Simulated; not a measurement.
Base system: Ag in the fcc (Cu type) structure (space group Fm-3m, No. 225; a = 4.054 Å).

Perturbation: a fraction x = 0.75 of the Ag sites is given to Cu, ordered in a cell of 4 atoms (starting symmetry P4/mmm) and fully relaxed.

The other end (x = 1) is Cu in the fcc (Cu type) structure (space group Fm-3m, No. 225): 11.32 Å³/atom, gap zero.

Levels (PAW): PBEsol (420 eV, scalar-relativistic without spin-orbit coupling); r2SCAN (500 eV, scalar-relativistic without spin-orbit coupling).

The geometry is relaxed with PBEsol.

```
Quantity           Value
---------------  -------
PBEsol pressure  0.0 GPa
```

Q: How does going to r2SCAN change the pressure?

A: The pressure goes from zero to 2.6 GPa.

Single points use the geometry relaxed with PBEsol. Their cutoffs differ, which shifts pressures a little. Each cell is one ordered arrangement of few atoms, which overstates ordering effects compared with a random alloy. No phonon test of stability was made. The final runs are not spin-polarised.
